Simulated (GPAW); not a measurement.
GPAW run on TiZn (P4mm, 2 atoms in the cell): self-consistent single point.

Method: PBEsol, LCAO dzp, GPAW PAW datasets PBEsol (made by gpaw-setup) (GPAW).

The change in words: lattice scaled by 0.98. Reference geometry:
```
CELL_PARAMETERS angstrom
      3.13312     0.00000     0.00000
      0.00000     3.13312     0.00000
      0.00000     0.00000     3.13312
ATOMIC_POSITIONS crystal
  Ti 0.50000 0.50000 0.51596
  Zn 0.00000 0.00000 0.00000
```

Reference input (self-consistent single point, DFT PBEsol, LCAO dzp, GPAW PAW datasets PBEsol (made by gpaw-setup)): mode = lcao; h = 0.18 Å; basis = dzp; xc = PBEsol; kpts = 5 5 5; mesh shift (steps) = 0 0 0; occupations.name = methfessel-paxton; occupations.width = 0.1 eV; occupations.order = 0; convergence.density = 1e-05 e/electron; symmetry.symmorphic = false; symmetry.tolerance = 0.0005. This run's input differs from it in these lines:

```diff
@@ -4,5 +4,5 @@
 atoms = Atoms(['Ti', 'Zn'],
-              cell=[[3.133121, 0.000000, 0.000000],
-                    [0.000000, 3.133121, 0.000000],
-                    [0.000000, 0.000000, 3.133121]],
+              cell=[[3.070459, 0.000000, 0.000000],
+                    [0.000000, 3.070459, 0.000000],
+                    [0.000000, 0.000000, 3.070459]],
               scaled_positions=[[0.500000, 0.500000, 0.515959],
```

The program printed (abridged):

```
     iter     time        total  log10-change:
                         energy   eigst   dens
iter:   1 --:--:--    -9.687552        c
iter:   2 --:--:--    -9.475478        c -1.31
iter:   3 --:--:--    -8.964239        c -1.36
iter:   4 --:--:--    -8.981361        c -1.83
iter:   5 --:--:--    -8.988366        c -1.93
iter:   6 --:--:--    -8.917735        c -2.32
iter:   7 --:--:--    -8.912149        c -2.58
iter:   8 --:--:--    -8.911857c       c -3.07
iter:   9 --:--:--    -8.911815c       c -3.65
iter:  10 --:--:--    -8.911815c       c -3.99
iter:  11 --:--:--    -8.911810c       c -4.03
iter:  12 --:--:--    -8.911810c       c -4.42
iter:  13 --:--:--    -8.911808c       c -4.47
iter:  14 --:--:--    -8.911808c       c -4.88
iter:  15 --:--:--    -8.911808c       c -4.89
iter:  16 --:--:--    -8.911808c       c -5.33c
Converged after 16 iterations.

Dipole moment: (-0.474839, -0.474839, -0.377495) |e|*Ang

Energy contributions relative to reference atoms: (reference = -72020.493258)

Kinetic:         -4.315211
Potential:       +6.320964
External:        +0.000000
XC:             -11.114512
Entropy (-ST):   -0.000004
Local:           +0.196952
SIC:             +0.000000
--------------------------
Free energy:     -8.911810
Extrapolated:    -8.911808

Showing only first 2 kpts
 Kpt  Band  Eigenvalues  Occupancy
  0    10      7.96574    2.00000
  0    11      7.97363    2.00000
  0    12     10.93139    0.00000
  0    13     10.93139    0.00000

  1    10      7.72826    2.00000
  1    11      8.01199    2.00000
  1    12     10.14676    0.00000
  1    13     10.14676    0.00000

Fermi level: 8.62407

Gap: 0.573 eV
Transition (v -> c):
  (s=0, k=10, n=11, [0.40, 0.00, 0.20]) -> (s=0, k=15, n=12, [0.40, 0.40, 0.00])
Direct/indirect transitions are different
Direct gap: 0.646 eV
Transition at: (s=0, k=12, n=11, [0.40, 0.20, 0.00])
Energy (eV): -8.911808

Forces in eV/Ang:
  0 Ti    0.00000    0.00000   -0.30118
  1 Zn    0.00000    0.00000    0.30030
```

The run converged in 16 iterations. Against the reference run the free energy hardly moves (within 1 meV/atom), the largest force goes from 0.251 to 0.301 eV/Å and the gap on the mesh goes from 0.518 to 0.573 eV. That gap is no property of the material: TiZn is a metal, and the coarse 5 × 5 × 5 mesh merely has no k-point where a band crosses the Fermi level. Both runs are without spin polarisation.

The starting cell comes from a database of computed structures (which also holds hypothetical and non-ambient phases and stackings), without a prior relaxation at this level. Its lattice was rescaled by up to half a per cent. One atom was moved a little off its site on purpose. For this run, on top of that: lattice scaled by 0.98. Values carry the incompleteness of an atom-centred basis.

Cost on one core of a shared machine: roughly 6 min.
